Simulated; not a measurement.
The starting structures come from a database of crystals and need not be the phases stable at ambient conditions.

 Where the default PAW files enter, the runs use the earlier of the program's two default sets.

By LDA and PBEsol, the system below comes out a metal.

Input:

```
Co2Ge
1.0
    4.00528     0.00000     0.00000
    0.00000     5.01505     0.00000
    2.00264     0.00000     3.46867
Co Ge
4 2
Direct
  0.66667   0.75000   0.66667
  0.33333   0.25000   0.33333
  0.00000   0.50000   0.00000
  0.00000   0.00000   0.00000
  0.33333   0.75000   0.33333
  0.66667   0.25000   0.66667
```

Space group of this cell: P6_3/mmc. The cell is taken as given; by PBEsol its mean pressure is -9.4 GPa.

Signs of the converged moments (0: under 0.4 μB), in the order of the atoms, for the base run: 0 0 0 0 0 0. All runs started from ferromagnetic moments on Co. Only the one with lengths along the current scaled by 1.03 stayed magnetic, with 2.0 μB per cell, so its conductance reflects a change of magnetic state as well as strain.

The current runs along the normal of the first two printed vectors, the (100) plane of the usual hexagonal cell. G/A is the ballistic (Sharvin) conductance of the perfect crystal per area, averaged over 0.1 eV about the Fermi level. All runs by the program, plane waves and PAW, without spin-orbit coupling; the base is PBEsol.

```tsv
run	mean pressure (GPa)	G/A, both spins (10¹⁵ S/m²)
base	-9.4	0.65
all lengths scaled by 0.98	3.7	(withheld)
lda in place of pbesol	-15.6	0.65
lengths across the current scaled by 0.98, ions clamped	-1.3	(withheld)
lengths along the current scaled by 0.97, ions clamped	-2.8	0.67
lengths along the current scaled by 1.03, ions clamped	-13.3	0.77
```

Question: Some entries are withheld; supply them.

Answer: 
- all lengths scaled by 0.98, G/A, both spins (10¹⁵ S/m²): 0.68
- lengths across the current scaled by 0.98, ions clamped, G/A, both spins (10¹⁵ S/m²): 0.69
